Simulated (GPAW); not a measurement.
# GPAW run on AgGaS2 (I-42d, 8 atoms in the cell): self-consistent single point

Level of theory: PBE, GPAW PAW datasets PBE (gpaw-data 1.0.1) (plane waves; GPAW 25.7.0).

Input as run:

```python
from ase import Atoms
from ase.units import GPa
from gpaw import GPAW, PW, FermiDirac

atoms = Atoms(['Ga', 'Ga', 'Ag', 'Ag', 'S', 'S', 'S', 'S'],
              cell=[[-2.943648, 2.943648, 5.263815],
                    [2.943648, -2.943648, 5.263815],
                    [2.943648, 2.943648, -5.263815]],
              scaled_positions=[[0.500000, 0.500000, 0.000000],
                                [0.250000, 0.750000, 0.500000],
                                [0.000000, 0.000000, 0.000000],
                                [0.750000, 0.250000, 0.500000],
                                [0.875000, 0.835000, 0.460000],
                                [0.165000, 0.625000, 0.040000],
                                [0.375000, 0.415000, 0.540000],
                                [0.585000, 0.125000, 0.960000]],
              pbc=True)

calc = GPAW(mode=PW(600),
            xc='PBE',
            kpts={'size': (4, 4, 4), 'gamma': True},
            occupations=FermiDirac(0.02),
            nbands=-6,
            convergence={'forces': 0.001, 'bands': -4},
            symmetry={'symmorphic': False, 'tolerance': 0.0005},
            maxiter=120)

atoms.calc = calc

energy = atoms.get_potential_energy()
print('Energy (eV):', round(energy, 6))
forces = atoms.get_forces()
print('Forces (eV/Ang):')
print(forces.round(5))
stress = atoms.get_stress()
print('Stress (GPa, Voigt):', (stress / GPa).round(4))
```

Output, abridged:

```
Input parameters:
  convergence: {bands: -4,
                forces: 0.001}
  kpts: {gamma: True,
         size: (4, 4, 4)}
  maxiter: 120
  mode: {ecut: 600.0,
         name: pw}
  nbands: -6
  occupations: {fixmagmom: False,
                name: fermi-dirac,
                width: 0.02}
  symmetry: {symmorphic: False,
             tolerance: 0.0005}
  xc: PBE

species:
  Ga:
    name: Gallium
    Z: 31.0
    valence: 3
    core: 28
    charge: 0.0
    file: Ga.PBE.gz

    # Using partial waves for Ga as LCAO basis

  Ag:
    name: Silver
    Z: 47.0
    valence: 17
    core: 30
    charge: 0.0
    file: Ag.PBE.gz

    # Using partial waves for Ag as LCAO basis

  S:
    name: Sulfur
    Z: 16.0
    valence: 6
    core: 10
    charge: 0.0
    file: S.PBE.gz

    # Using partial waves for S as LCAO basis

Reference energy: -438395.475356  # eV

Spin-paired calculation

Convergence criteria:
 Maximum [total energy] change in last 3 cyles: 0.0005 eV / valence electron
 Maximum integral of absolute [dens]ity change: 0.0001 electrons / valence electron
 Maximum integral of absolute [eigenst]ate change: 4e-08 eV^2 / valence electron
 Maximum change in the atomic [forces] across last 2 cycles: 0.001 eV/Ang OR
Maximum error relative to the maximum force is below inf
 Maximum number of scf [iter]ations: 120

Symmetries present (total): 8
Symmetries with fractional translations: 4
64 k-points: 4 x 4 x 4 Monkhorst-Pack grid + [1/8,1/8,1/8]
13 k-points in the irreducible part of the Brillouin zone
       k-points in crystal coordinates                weights
   0:     0.00000000    0.00000000    0.00000000          1/64
   1:     0.25000000   -0.25000000    0.00000000          4/64
   2:     0.25000000   -0.25000000    0.25000000          4/64
   [... 7 lines left out ...]
          ...
  12:     0.50000000    0.50000000    0.50000000          1/64

Wave functions: Plane wave expansion
  Cutoff energy: 600.000 eV
  Number of coefficients (min, max): 6071, 6137
  Pulay-stress correction: 0.000000 eV/Ang^3 (de/decut=0.000000)

Occupation numbers: Fermi-Dirac:
  width: 0.0200  # eV

Eigensolver

Densities:
  Coarse grid: 40*40*40 grid
  Fine grid: 80*80*80 grid
  Total Charge: 0.000000

Density mixing:
  Method: separate
  Backend: pulay
  Linear mixing parameter: 0.05
  old densities: 5
  Damping of long wavelength oscillations: 50

Hamiltonian:
  XC and Coulomb potentials evaluated on a 80*80*80 grid
  External potential:
    NoExternalPotential

XC parameters: PBE with 2 nearest neighbor stencil

Number of atoms: 8
Number of atomic orbitals: 48
Number of bands in calculation: 38
Number of valence electrons: 64
Bands to converge: 34

Density initialized from atomic densities
  38 bands from LCAO basis set

Atomic positions and initial magnetic moments

Positions:
   0 Ga     0.000000    0.000000    5.263815    ( 0.0000,  0.0000,  0.0000)
   1 Ga     2.943648    0.000000    2.631908    ( 0.0000,  0.0000,  0.0000)
   2 Ag     0.000000    0.000000    0.000000    ( 0.0000,  0.0000,  0.0000)
   3 Ag    -0.000000    2.943648    2.631908    ( 0.0000,  0.0000,  0.0000)
   4 S      1.236332    1.471824    6.579769    ( 0.0000,  0.0000,  0.0000)
   5 S      1.471824   -1.236332    3.947861    ( 0.0000,  0.0000,  0.0000)
   6 S      1.707316    1.471824    1.315954    ( 0.0000,  0.0000,  0.0000)
   7 S      1.471824    4.179980   -1.315954    ( 0.0000,  0.0000,  0.0000)

Unit cell:
           periodic     x           y           z      points  spacing
  1. axis:    yes   -2.943648    2.943648    5.263815    40     0.1285
  2. axis:    yes    2.943648   -2.943648    5.263815    40     0.1285
  3. axis:    yes    2.943648    2.943648   -5.263815    40     0.1041

  Lengths:   6.711026   6.711026   6.711026
  Angles:  127.967176 127.967176  76.678208

Effective grid spacing dv^(1/3) = 0.1418

     iter     time        total  log10-change:
                         energy   eigst   dens  force
iter:   1 --:--:--   -33.029682   -0.02
iter:   2 --:--:--   -32.857692   -1.11  -1.18
iter:   3 --:--:--   -31.976853   -1.20  -1.21
iter:   4 --:--:--   -32.011038   -1.90  -1.51
iter:   5 --:--:--   -32.502867   -1.23  -1.60
iter:   6 --:--:--   -32.013188   -1.89  -1.84
iter:   7 --:--:--   -31.963280   -2.22  -2.36
iter:   8 --:--:--   -31.962416   -3.16  -2.49
iter:   9 --:--:--   -31.962409c  -4.11  -2.87
iter:  10 --:--:--   -31.962263c  -4.08  -2.95
iter:  11 --:--:--   -31.962107c  -4.81  -3.33
iter:  12 --:--:--   -31.962137c  -5.44  -3.42
iter:  13 --:--:--   -31.962107c  -5.02  -3.46
iter:  14 --:--:--   -31.962089c  -6.24  -3.63
iter:  15 --:--:--   -31.962264c  -4.88  -3.72
iter:  16 --:--:--   -31.962118c  -5.55  -3.69
iter:  17 --:--:--   -31.962099c  -5.88  -3.89
iter:  18 --:--:--   -31.962097c  -6.51  -4.20c
iter:  19 --:--:--   -31.962097c  -7.17  -4.92c
iter:  20 --:--:--   -31.962097c  -8.25c -4.92c
iter:  21 --:--:--   -31.962097c  -8.39c -4.98c -3.03c

Converged after 21 iterations.

Dipole moment: (-2.148817, 2.148817, -0.000000) |e|*Ang

Energy contributions relative to reference atoms: (reference = -438395.475356)

Kinetic:        +45.125540
Potential:      -44.722734
External:        +0.000000
XC:             -32.986828
Entropy (-ST):   -0.000000
Local:           +0.621925
SIC:             +0.000000
--------------------------
Free energy:    -31.962097
Extrapolated:   -31.962097

Showing only first 2 kpts
 Kpt  Band  Eigenvalues  Occupancy
  0    30      3.40999    2.00000
  0    31      3.69877    2.00000
  0    32      4.58596    0.00000
  0    33      6.63211    0.00000

  1    30      3.26251    2.00000
  1    31      3.28927    2.00000
  1    32      5.93670    0.00000
  1    33      6.96371    0.00000

Fermi level: 4.19068

Gap: 0.887 eV
Transition (v -> c):
  (s=0, k=0, n=31, [0.00, 0.00, 0.00]) -> (s=0, k=0, n=32, [0.00, 0.00, 0.00])
No difference between direct/indirect transitions
Energy (eV): -31.962097

Forces in eV/Ang:
  0 Ga    0.00000    0.00000    0.00000
  1 Ga    0.00000    0.00000    0.00000
  2 Ag    0.00000    0.00000    0.00000
  3 Ag    0.00000    0.00000    0.00000
  4 S     0.21270    0.00000    0.00000
  5 S    -0.00000   -0.21270    0.00000
  6 S    -0.21270    0.00000    0.00000
  7 S     0.00000    0.21270   -0.00000

Stress tensor:
     0.007263     0.000000    -0.000000
     0.000000     0.007263    -0.000000
    -0.000000    -0.000000     0.003076
Stress (GPa, Voigt): [ 1.1637  1.1637  0.4928 -0.     -0.      0.    ]
```

The run converged in 21 iterations. GPAW prints stress with tension positive.

The starting cell has typed, rounded lattice constants, without a prior relaxation at this level. Its lattice was rescaled by a random factor within 2.5 % of one.

Cost on one core of a shared machine: roughly 60 s.
